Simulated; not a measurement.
Worked calculations on one periodic cell of amorphous hafnia (Hf16O32): Hf16O32, 48 atoms, volume 678.7 Å³, made by a melt-quench on the CHGNet potential and relaxed with DFT. O atoms were pushed apart under 1.9 Å during the dynamics, to hinder bonds among them. It is a model cell: composition and starting density were chosen by hand, and all elements were melted together. Method: PBE, scalar-relativistic without spin-orbit coupling (plane waves to 420 eV, PAW). Sampling: a 2×2×2 Γ-centred mesh; Fermi-Dirac width 0.02 eV; no spin polarisation. Its volume was held where the quench left it, its shape was free, and it stands at a mean pressure of -3.5 GPa with stress components up to 3.6 GPa; the relaxation ran on one k-point at (1/4, 1/4, 1/4). Its density went from a set 8.24 to 8.24 g/cm³. The cell is small and was quenched far faster than a real film, so it is one sample of the glass.

Problem. Count formal charges (Hf +4, O -2). What does the count lead one to expect at the Fermi level, and what does the calculation give?

Solution. 16 × (+4) + 32 × (-2) = 0. The charges balance, so the anion-derived valence states can be full and a gap can open. On this mesh the highest filled and lowest empty level lie 4.09 eV apart, the PBE gap of this cell, with a localised state at one edge or both.

The cell was scaled and its atoms relaxed again at each volume (one k-point at (1/4, 1/4, 1/4)): 617.6 Å³, 2.86 GPa; 678.7 Å³, -3.55 GPa; 699.0 Å³, -5.80 GPa.

Problem. Estimate the bulk modulus over this range from B = −dP/d ln V.

Solution. Between the ends: −(-5.80 − 2.86) / ln(699.0/617.6) = 70 GPa, a mean over the range at 0 K with the atoms relaxed and the cell's shape held. The glass network rearranged in the compressed cell, which relieves part of the pressure, so this is an effective stiffness and not the purely elastic bulk modulus of one fixed network.
